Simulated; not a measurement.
Start of a relaxation of silicene on silicene on silicene on silicene (facing atoms over hollows or bridges; silicene a predicted or substrate-bound sheet, here free):

```
CELL_PARAMETERS angstrom
      3.84708     0.00000     0.00000
     -1.92354     3.33167     0.00000
      0.00000     0.00000    29.81000
ATOMIC_POSITIONS crystal
  Si 0.33333 0.66667 0.30191
  Si 0.66667 0.33333 0.31667
  Si 0.00000 0.00000 0.42905
  Si 0.66667 0.33333 0.44381
  Si 0.33333 0.66667 0.55619
  Si 0.66667 0.33333 0.57095
  Si 0.00000 0.00000 0.68333
  Si 0.66667 0.33333 0.69809
```

These are PBE+D3(BJ) (plane waves to 420 eV, PAW) values and carry that method's errors. Spin–orbit coupling is left out. Its k-point mesh 12×12×1, Fermi–Dirac width 0.05 eV. A dipole correction is on.

Held fixed: the whole cell; free forces relaxed under 0.012 eV/Å.

What does it relax into, and how much energy is released?

The energy falls by 0.738 eV, and the end has space group P3m1, which the start had and the run cannot lower; the largest move of an atom within the cell is 1.770 Å (Si7).

```
CELL_PARAMETERS angstrom
      3.84708     0.00000     0.00000
     -1.92354     3.33167     0.00000
      0.00000     0.00000    29.81000
ATOMIC_POSITIONS crystal
  Si 0.33333 0.66667 0.34433
  Si 0.66667 0.33333 0.36651
  Si 0.00000 0.00000 0.44387
  Si 0.66667 0.33333 0.47189
  Si 0.33333 0.66667 0.53308
  Si 0.66667 0.33333 0.56465
  Si 0.00000 0.00000 0.62396
  Si 0.66667 0.33333 0.65171
```
